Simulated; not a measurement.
Substrate model: alpha-Al2O3(0001), fully hydroxylated, (sqrt3 x sqrt3)R30 cell, 3 oxygen layers, lowest OH layer fixed; cell 8.3 x 8.3 Å at 120°; about 4 Å thick over the host's atoms, 18 atoms held. Level of theory: PBE-D3(BJ) (plane waves to 420 eV, PAW). k mesh 1 x 1 x 1. The slab states were run without spin polarisation. No spin-orbit coupling. No Hubbard U. Slab thickness, cell and mesh are as stated and are not converged limits. All energies are electronic energies at 0 K, without vibrations. Each state was relaxed from one prepared geometry.

One SiH4 a cell is brought to the surface left by an earlier step (WF6 exchanges a ligand with a surface O-H group and HF forms), after HF has left. Relaxed result near the molecule:

```
atom     x (Å)  y (Å)   z (Å)
------  ------  -----  ------
O(0)    -6.443  5.469   6.142
O(1)    -1.795  2.886   6.142
O(2)    -4.114  6.982   6.166
O(3)    -4.107  4.341   6.770
O(4)     0.808  4.176   6.151
O(6)    -1.677  5.421   6.078
O(7)    -4.060  1.293   6.152
O(8)    -6.481  2.814   6.157
H(48)   -6.437  5.477   7.110
H(49)   -0.825  2.919   6.265
H(50)   -3.142  7.000   6.248
H(52)    1.172  4.281   7.047
H(54)   -1.711  5.136   7.005
H(55)   -4.608  2.096   6.171
H(56)   -6.530  2.919   7.120
W(a0)   -4.090  4.220   8.568
F(a2)   -4.102  4.326  10.460
F(a3)   -5.683  3.181   8.682
F(a4)   -2.516  5.259   8.682
F(a5)   -5.240  5.728   8.679
F(a6)   -3.130  2.639   8.699
Si(b0)   0.601  4.088   9.823
H(b1)    1.660  4.466   8.831
H(b2)   -0.078  5.332  10.279
H(b3)   -0.388  3.206   9.133
H(b4)    1.231  3.372  10.966
```

### Question
What is the adsorption energy against the free SiH4 and the slab before, and how much of it is dispersion?

### Answer
-0.34 eV (negative: bound); the D3 term gives -0.32 eV of it. Its closest contacts to the rest of the cell: H(b1)...H(52) 1.86 Å, H(b3)...H(52) 2.82 Å, H(b1)...O(4) 2.83 Å.
